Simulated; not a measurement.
Cell and atoms of liquid or glassy (it is in mid-quench) Ti$_{20}$Al$_{18}$C$_{12}$: The frame is taken from the quench, at a set temperature of 2392 K (mean kinetic temperature of the ramp that ends there 2651 K), run with the CHGNet potential and a short-range wall. The volume is set by the preparation, not predicted. It is a model cell: composition and starting density were chosen by hand, and all elements were melted together. Levels lie close to the Fermi energy in this frame, and no moments were tried. The stretch lasted under a few ps.

```yaml
crystal:
  lattice:
    - [8.88062, 0.00000, 0.00000]
    - [0.00000, 8.88062, 0.00000]
    - [0.00000, 0.00000, 8.88062]
  atoms:
    - { symbol: Ti, position: [0.46925, 0.88980, 0.49812] }
    - { symbol: Ti, position: [0.39321, 0.90482, 0.16544] }
    - { symbol: Ti, position: [0.17163, 0.14996, 0.31481] }
    - { symbol: Ti, position: [0.13375, 0.53653, 0.36329] }
    - { symbol: Ti, position: [0.92586, 0.25431, 0.10534] }
    - { symbol: Ti, position: [0.50997, 0.94548, 0.87524] }
    - { symbol: Ti, position: [0.73249, 0.02494, 0.36571] }
    - { symbol: Ti, position: [0.09118, 0.47607, 0.66042] }
    - { symbol: Ti, position: [0.22958, 0.11940, 0.59831] }
    - { symbol: Ti, position: [0.32290, 0.64559, 0.90725] }
    - { symbol: Ti, position: [0.17563, 0.28150, 0.86041] }
    - { symbol: Ti, position: [0.93595, 0.90976, 0.18765] }
    - { symbol: Ti, position: [0.13589, 0.85601, 0.40561] }
    - { symbol: Ti, position: [0.92625, 0.26586, 0.45046] }
    - { symbol: Ti, position: [0.64138, 0.63627, 0.78741] }
    - { symbol: Ti, position: [0.84635, 0.75062, 0.47031] }
    - { symbol: Ti, position: [0.95369, 0.00812, 0.63462] }
    - { symbol: Ti, position: [0.16193, 0.01236, 0.90167] }
    - { symbol: Ti, position: [0.58088, 0.62564, 0.41606] }
    - { symbol: Ti, position: [0.35354, 0.66019, 0.60646] }
    - { symbol: Al, position: [0.43363, 0.24011, 0.13042] }
    - { symbol: Al, position: [0.83650, 0.84124, 0.88811] }
    - { symbol: Al, position: [0.22962, 0.42146, 0.13160] }
    - { symbol: Al, position: [0.13630, 0.70286, 0.10735] }
    - { symbol: Al, position: [0.37001, 0.37362, 0.54253] }
    - { symbol: Al, position: [0.47635, 0.52000, 0.12637] }
    - { symbol: Al, position: [0.84133, 0.53100, 0.22956] }
    - { symbol: Al, position: [0.66322, 0.74267, 0.15851] }
    - { symbol: Al, position: [0.66280, 0.05031, 0.08379] }
    - { symbol: Al, position: [0.46682, 0.12121, 0.36643] }
    - { symbol: Al, position: [0.72630, 0.44239, 0.58711] }
    - { symbol: Al, position: [0.99421, 0.54011, 0.93355] }
    - { symbol: Al, position: [0.09206, 0.77562, 0.71065] }
    - { symbol: Al, position: [0.67877, 0.31578, 0.31346] }
    - { symbol: Al, position: [0.85322, 0.26826, 0.79139] }
    - { symbol: Al, position: [0.65693, 0.38850, 0.95959] }
    - { symbol: Al, position: [0.63798, 0.16054, 0.57681] }
    - { symbol: Al, position: [0.49849, 0.22558, 0.78543] }
    - { symbol: C, position: [0.14511, 0.00995, 0.13914] }
    - { symbol: C, position: [0.05803, 0.35738, 0.26923] }
    - { symbol: C, position: [0.74329, 0.93423, 0.57289] }
    - { symbol: C, position: [0.27395, 0.07774, 0.08457] }
    - { symbol: C, position: [0.49970, 0.75981, 0.98276] }
    - { symbol: C, position: [0.04786, 0.21482, 0.72800] }
    - { symbol: C, position: [0.29867, 0.89730, 0.73368] }
    - { symbol: C, position: [0.31761, 0.38674, 0.75317] }
    - { symbol: C, position: [0.99533, 0.70642, 0.28109] }
    - { symbol: C, position: [0.34372, 0.73204, 0.39838] }
    - { symbol: C, position: [0.70755, 0.82236, 0.68811] }
    - { symbol: C, position: [0.97700, 0.02840, 0.38765] }
```

Level of theory: PBE, scalar-relativistic without spin-orbit coupling (plane waves to 420 eV, PAW). Sampling: one k-point at (1/4, 1/4, 1/4); Fermi-Dirac width 0.1 eV; no spin polarisation. One k-point is coarse where levels lie close to the Fermi energy, as here: forces can move by some tenths of an eV/Å on a denser mesh.

### Question
What static pressure (without the ions' kinetic part) does the frame have on this sampling and cutoff?

### Answer
8.86 GPa

### Question
Give the forces on the atoms.

### Answer

```csv
atom,Fx,Fy,Fz
Ti1,1.19,-0.01,2.72
Ti2,0.12,-2.23,1.21
Ti3,0.43,0.71,-0.53
Ti4,1.54,1.47,3.16
Ti5,-0.45,0.01,0.37
Ti6,-1.47,-1.14,-3.57
Ti7,1.17,-1.04,-1.31
Ti8,0.00,-0.81,-0.77
Ti9,1.18,-1.05,1.80
Ti10,-0.90,-0.09,-1.43
Ti11,2.79,1.82,6.78
Ti12,0.47,1.28,-1.80
Ti13,1.71,-1.07,0.30
Ti14,1.33,0.40,0.85
Ti15,-1.00,1.14,0.46
Ti16,0.29,-1.25,0.20
Ti17,-1.63,1.38,-0.86
Ti18,-1.08,-2.42,-1.08
Ti19,-1.52,-1.27,-0.96
Ti20,-1.26,-0.83,1.36
Al21,0.44,-1.28,-2.06
Al22,0.80,0.47,0.80
Al23,-2.57,-0.22,-1.27
Al24,0.36,1.57,0.81
Al25,1.08,0.51,-2.26
Al26,1.30,1.97,1.15
Al27,1.41,-0.02,-0.03
Al28,0.21,1.75,-0.92
Al29,1.60,0.95,-0.01
Al30,-1.54,1.15,0.31
Al31,0.59,0.33,0.09
Al32,-1.11,-0.83,-0.25
Al33,0.44,-0.73,0.47
Al34,-1.43,0.25,-0.92
Al35,-0.85,0.41,0.61
Al36,1.44,-0.76,1.19
Al37,1.54,-0.51,0.74
Al38,-2.13,1.86,1.46
C39,-1.50,-1.57,-0.12
C40,-0.95,-1.07,-0.85
C41,-2.22,-0.84,2.00
C42,1.05,2.03,-0.91
C43,0.59,-1.20,1.53
C44,-2.31,-3.35,-5.84
C45,0.45,-0.27,-0.47
C46,1.54,2.09,-1.11
C47,-0.06,-0.03,0.33
C48,-0.14,0.03,-1.84
C49,-0.30,1.59,-0.91
C50,-0.67,0.71,1.38
```
(forces in eV/Å)
